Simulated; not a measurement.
Li2S (antifluorite), {100} plane, cut in the gap of 1.43 Å between LiLi and S layers, slip along <100>. One fault in a tilted cell, atoms relaxed along the normal alone, height held. The relaxation kept the symmetry of its start, so a lower minimum of less symmetry isn't excluded. Γ-centred 7×7×2 mesh, Fermi-Dirac smearing of 0.05 eV. On the geometry relaxed with PBE (plane waves, PAW), PBE's highest fault energy of the shifts 1/6, 1/3, 1/2 and 2/3 is 0.98 J/m². Spin-orbit coupling is left out.

Question: What does r2SCAN give on the same geometry, and which way does PBE differ? What does the single point cost against one with a GGA (PBEsol)?

Answer: 1.05 J/m²: PBE lies below it by 7 %. The others differ from it by -13 % (LDA), -12 % (PBEsol). A single point costs under twice PBEsol's. r2SCAN is a yardstick, not the exact value, and runs at PBE's lattice, where the bulk stands at -2.9 GPa in LDA, -1.1 GPa in PBEsol, -0.3 GPa in r2SCAN.
